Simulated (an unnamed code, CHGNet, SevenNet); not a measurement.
**How the volume per atom of SnS (Cmcm, No. 63; start mp-559676; the space group of the high-temperature form, not of the room-temperature Pnma phase) moves with the method**

No measured value is used here.

| level (code) | value (Å³/atom) |
|---|---|
| CHGNet 0.3.0 (CHGNet) | ___ |
| SevenNet-0 (SevenNet) | 24.98 |
| SevenNet-l3i5 (SevenNet) | 25.11 |
| LDA (unnamed code) | 22.37 |
| PBE (unnamed code) | 25.09 |
| PBEsol (unnamed code) | ___ |
| PBE-D3(BJ) (unnamed code) | 23.35 |
| PBE-D4 (unnamed code) | 23.34 |

Complete the blanks.


- CHGNet 0.3.0 (CHGNet), value (Å³/atom): 25.69
- PBEsol (unnamed code), value (Å³/atom): 23.04

CHGNet 0.3.0, SevenNet-0, SevenNet-l3i5, LDA, PBE, PBEsol, PBE-D3(BJ), PBE-D4: the relaxation could not lower the start's symmetry, so the cell can be a saddle point above a distorted one. The unnamed code's density-functional and Hartree–Fock values are scalar-relativistic unless marked +SOC, with PAW data made under PBE. Among the dispersion-corrected runs (PBE-D3(BJ), PBE-D4) there was a warning that a distance lies near a switch of the dispersion term, which can move the cell.

Machine-learned potentials (CHGNet 0.3.0, SevenNet-0, SevenNet-l3i5) are trained on DFT data, which may include these solids.

A start named mp-… is a Materials Project structure, which can be a computed phase never made.
